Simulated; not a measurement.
Adsorption energy and surface dipole of H on the 1x1 (110) surface of rutile TiO2 (cut with top plane O), one in a 2x1 cell, started at the site 'top O', worked from the runs' numbers; total energies count from the potentials' own zero.

Host crystal: rutile TiO2, with a band gap (PBE, scalar-relativistic without spin-orbit coupling).

Calculation: PBE (plane waves to 420 eV, PAW).

Slab: 49 atoms, 12.7 Å thick at the start under the adsorbate; k 4x3x1, smearing 0.01 eV, dipole-corrected; 24 atoms held, the rest relaxed; symmetry of the start imposed; spin-polarised, ending with about 0.6 μB a cell, a value that depends on the mesh; orders that need a larger cell were not tried, no spin-orbit, no U, no dispersion correction. The slab shows no gap over 0.04 eV on its mesh. At the end it is bonded to O. In PBE it is, or lies within 0.03 eV of, the lowest of the starts that converged.

```json
[
 {"quantity": "slab with the adsorbate", "value": "-58232.496 eV"},
 {"quantity": "clean slab, same cell and mesh", "value": "-58216.825 eV"},
 {"quantity": "reference, ½ H2(g)", "value": "-15.872 eV"},
 {"quantity": "area of the cell", "value": "38.93 Å²"},
 {"quantity": "change of the step from the bottom to the top vacuum level", "value": "-1.850 eV"}
]
```

### Question
What is the adsorption energy against this reference?

### Answer
E(slab + adsorbate) − E(slab) − E(reference) = 0.20 eV, so in this state the adsorbate is less stable than in the reference, at a coverage of 2.57 a nm².

### Question
What dipole does adsorption add to the slab along the outward normal (Helmholtz relation, ε₀ = 0.005526 e/(V·Å))?

### Answer
p = −ε₀·A·ΔV = 0.398 e·Å = 1.91 D; its positive end points to the vacuum, which lowers the vacuum level.
